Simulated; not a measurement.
```yaml
crystal:
  lattice:
    - [3.89107, 0.00000, 0.00000]
    - [-1.94553, 3.36977, 0.00000]
    - [0.00000, 0.00000, 76.44858]
  atoms:
    - { symbol: Al, position: [0.00000, 0.00000, 0.00010] }
    - { symbol: P, position: [0.00000, 0.00000, 0.03137] }
    - { symbol: Al, position: [0.66667, 0.33333, 0.04176] }
    - { symbol: P, position: [0.66667, 0.33333, 0.07295] }
    - { symbol: Al, position: [0.33333, 0.66667, 0.08336] }
    - { symbol: P, position: [0.33333, 0.66667, 0.11456] }
    - { symbol: Al, position: [0.00000, 0.00000, 0.12497] }
    - { symbol: P, position: [0.00000, 0.00000, 0.15618] }
    - { symbol: Al, position: [0.66667, 0.33333, 0.16658] }
    - { symbol: P, position: [0.66667, 0.33333, 0.19778] }
    - { symbol: Al, position: [0.33333, 0.66667, 0.20826] }
    - { symbol: P, position: [0.33333, 0.66667, 0.23954] }
    - { symbol: Al, position: [0.66667, 0.33333, 0.24998] }
    - { symbol: P, position: [0.66667, 0.33333, 0.28125] }
    - { symbol: Al, position: [0.33333, 0.66667, 0.29171] }
    - { symbol: P, position: [0.33333, 0.66667, 0.32298] }
    - { symbol: Al, position: [0.66667, 0.33333, 0.33343] }
    - { symbol: P, position: [0.66667, 0.33333, 0.36471] }
    - { symbol: Al, position: [0.33333, 0.66667, 0.37509] }
    - { symbol: P, position: [0.33333, 0.66667, 0.40628] }
    - { symbol: Al, position: [0.00000, 0.00000, 0.41669] }
    - { symbol: P, position: [0.00000, 0.00000, 0.44790] }
    - { symbol: Al, position: [0.66667, 0.33333, 0.45831] }
    - { symbol: P, position: [0.66667, 0.33333, 0.48951] }
    - { symbol: Al, position: [0.33333, 0.66667, 0.49992] }
    - { symbol: P, position: [0.33333, 0.66667, 0.53111] }
    - { symbol: Al, position: [0.00000, 0.00000, 0.54159] }
    - { symbol: P, position: [0.00000, 0.00000, 0.57287] }
    - { symbol: Al, position: [0.33333, 0.66667, 0.58332] }
    - { symbol: P, position: [0.33333, 0.66667, 0.61459] }
    - { symbol: Al, position: [0.00000, 0.00000, 0.62504] }
    - { symbol: P, position: [0.00000, 0.00000, 0.65631] }
    - { symbol: Al, position: [0.33333, 0.66667, 0.66677] }
    - { symbol: P, position: [0.33333, 0.66667, 0.69804] }
    - { symbol: Al, position: [0.00000, 0.00000, 0.70842] }
    - { symbol: P, position: [0.00000, 0.00000, 0.73962] }
    - { symbol: Al, position: [0.66667, 0.33333, 0.75003] }
    - { symbol: P, position: [0.66667, 0.33333, 0.78123] }
    - { symbol: Al, position: [0.33333, 0.66667, 0.79164] }
    - { symbol: P, position: [0.33333, 0.66667, 0.82284] }
    - { symbol: Al, position: [0.00000, 0.00000, 0.83325] }
    - { symbol: P, position: [0.00000, 0.00000, 0.86445] }
    - { symbol: Al, position: [0.66667, 0.33333, 0.87493] }
    - { symbol: P, position: [0.66667, 0.33333, 0.90620] }
    - { symbol: Al, position: [0.00000, 0.00000, 0.91665] }
    - { symbol: P, position: [0.00000, 0.00000, 0.94792] }
    - { symbol: Al, position: [0.66667, 0.33333, 0.95837] }
    - { symbol: P, position: [0.66667, 0.33333, 0.98964] }
```

These are PBE (plane waves to 420 eV, PAW) values and carry that method's errors. Scalar-relativistic, without spin–orbit coupling; PBE gaps are too small against experiment. Its k-point mesh 9×9×1, Fermi–Dirac width 0.01 eV.

Problem. Which polytype is this, and how does it compare with the cubic form?

Solution. AlP 24R (hcccchhh), stacking ACBACBCBCBACBABABACBACAC, hexagonality 50 %, space group R3m (a stacking that need not occur in nature); +1.8 meV/atom against 3C, layer spacing over a = 0.8186 (ideal 0.8165).
